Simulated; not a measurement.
Consider SiC (space group P6_3mc, No. 186).

```yaml
crystal:
  lattice:
    - [3.07776, 0.00000, 0.00000]
    - [-1.53888, 2.66542, 0.00000]
    - [0.00000, 0.00000, 10.07734]
  atoms:
    - { symbol: Si, position: [0.00000, 0.00000, 0.00030] }
    - { symbol: Si, position: [0.00000, 0.00000, 0.50030] }
    - { symbol: Si, position: [0.66667, 0.33333, 0.75024] }
    - { symbol: Si, position: [0.33333, 0.66667, 0.25024] }
    - { symbol: C, position: [0.00000, 0.00000, 0.81287] }
    - { symbol: C, position: [0.00000, 0.00000, 0.31287] }
    - { symbol: C, position: [0.66667, 0.33333, 0.56221] }
    - { symbol: C, position: [0.33333, 0.66667, 0.06221] }
```

Cartesian axes are those of the cell as printed.

Computed with r2SCAN (PAW, without spin-orbit coupling), earlier PAW set.

Strains are applied to the cell and any free atomic positions relax; under biaxial strain the out-of-plane vector relaxes too.

One change was made to it. Results:

The smallest direct gap drops by 0.10 eV to 3.68 eV; the electron mass (principal values) changes from 0.28, 0.31, 0.54 mₑ (at M) to 0.27, 0.32, 0.53 mₑ (at M); the valence-band top at Γ (three highest levels, from the VBM) goes from 0.00, 0.00, -0.05 eV to 0.00, -0.23, -0.30 eV; the band gap decreases by 0.301 eV (2.60 eV → 2.29 eV).

Problem. Name the change that was made.
A) uniaxial strain ε_yy = −2.50 %
B) biaxial strain +0.22 %, plane normal [001], relaxed out of plane
C) isotropic strain +4.04 %
D) isotropic strain −0.52 %

Solution. A, uniaxial strain ε_yy = −2.50 %. For comparison, the band gap in the other runs: isotropic strain −0.52 % gives 2.60 eV; biaxial strain +0.22 %, plane normal [001], relaxed out of plane gives 2.61 eV; isotropic strain +4.04 % gives 2.53 eV.

Effective masses come from finite differences of ±0.01 Å⁻¹. Stability against distortions was not tested.
